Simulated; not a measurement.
Starting structure for the (111)A surface of zinc-blende InSb, In-terminated, 2x2 with 2 H on 4 top atoms (bottom of the slab: 3 H on 4 bottom sites).

```yaml
crystal:
  lattice:
    - [9.38685, 0.00000, 0.00000]
    - [-4.69342, 8.12925, 0.00000]
    - [0.00000, 0.00000, 32.50000]
  atoms:
    - { symbol: Sb, position: [0.00000, 0.00000, 0.30793] }
    - { symbol: Sb, position: [0.50000, 0.00000, 0.30793] }
    - { symbol: Sb, position: [0.00000, 0.50000, 0.30793] }
    - { symbol: Sb, position: [0.50000, 0.50000, 0.30793] }
    - { symbol: In, position: [0.33333, 0.16667, 0.33741] }
    - { symbol: In, position: [0.83333, 0.16667, 0.33741] }
    - { symbol: In, position: [0.33333, 0.66667, 0.33741] }
    - { symbol: In, position: [0.83333, 0.66667, 0.33741] }
    - { symbol: Sb, position: [0.33333, 0.16667, 0.42584] }
    - { symbol: Sb, position: [0.83333, 0.16667, 0.42584] }
    - { symbol: Sb, position: [0.33333, 0.66667, 0.42584] }
    - { symbol: Sb, position: [0.83333, 0.66667, 0.42584] }
    - { symbol: In, position: [0.16667, 0.33333, 0.45532] }
    - { symbol: In, position: [0.66667, 0.33333, 0.45532] }
    - { symbol: In, position: [0.16667, 0.83333, 0.45532] }
    - { symbol: In, position: [0.66667, 0.83333, 0.45532] }
    - { symbol: Sb, position: [0.16667, 0.33333, 0.54376] }
    - { symbol: Sb, position: [0.66667, 0.33333, 0.54376] }
    - { symbol: Sb, position: [0.16667, 0.83333, 0.54376] }
    - { symbol: Sb, position: [0.66667, 0.83333, 0.54376] }
    - { symbol: In, position: [0.00000, 0.00000, 0.57323] }
    - { symbol: In, position: [0.50000, 0.00000, 0.57323] }
    - { symbol: In, position: [0.00000, 0.50000, 0.57323] }
    - { symbol: In, position: [0.50000, 0.50000, 0.57323] }
    - { symbol: Sb, position: [0.00000, 0.00000, 0.66167] }
    - { symbol: Sb, position: [0.50000, 0.00000, 0.66167] }
    - { symbol: Sb, position: [0.00000, 0.50000, 0.66167] }
    - { symbol: Sb, position: [0.50000, 0.50000, 0.66167] }
    - { symbol: In, position: [0.33333, 0.16667, 0.69115] }
    - { symbol: In, position: [0.83333, 0.16667, 0.69115] }
    - { symbol: In, position: [0.33333, 0.66667, 0.69115] }
    - { symbol: In, position: [0.83333, 0.66667, 0.69115] }
    - { symbol: H, position: [0.00000, 0.00000, 0.25378] }
    - { symbol: H, position: [0.50000, 0.00000, 0.25378] }
    - { symbol: H, position: [0.00000, 0.50000, 0.25378] }
    - { symbol: H, position: [0.33333, 0.16667, 0.74622] }
    - { symbol: H, position: [0.83333, 0.16667, 0.74622] }
```

Method: PBE (plane waves to 420 eV, PAW).

Model: 37-atom slab, 16.0 Å thick at the start with caps and adatoms, 3x3x1 mesh, Fermi-Dirac 0.025 eV, dipole correction, 8 atoms held, the rest relaxed; held to the start's symmetry, so lower structures may exist; spin-polarised, no spin-orbit, no U. Held atoms (counted from 1): 9, 10, 11, 12, 13, 14, 15, 16.

Which atoms move most when this structure relaxes, how far, and what energy is gained?

the energy falls by 0.82 eV. The run ends with a moment of 0.0 μB a cell, a value that depends on the mesh. It is one candidate, not shown to be the stable structure of the face. Moves over a fifth of the largest (Å, atoms counted from 1):

```tsv
atom	Δx	Δy	Δz
In31	0.00	0.05	-0.48
In32	0.00	0.05	-0.48
Sb4	0.00	0.01	-0.45
H35	0.00	-0.02	0.29
H33	-0.02	0.02	0.29
H34	0.02	0.02	0.29
Sb3	0.00	0.06	0.25
Sb1	0.05	-0.02	0.24
Sb2	-0.05	-0.02	0.24
In5	0.00	0.24	0.00
In7	0.21	-0.11	0.00
In8	-0.21	-0.11	0.00
In29	0.00	-0.09	0.19
In30	0.00	-0.09	0.19
H36	0.00	-0.06	0.15
H37	0.00	-0.06	0.14
Sb28	0.00	-0.13	0.05
Sb27	0.00	-0.12	0.05
Sb25	0.00	0.11	-0.01
Sb26	0.00	0.11	-0.01
```

Path of the relaxation:

```
step  E − E_final (eV)
----  ----------------
1                0.822
2                0.344
3                0.106
4                0.015
6                0.004
8                0.000
```
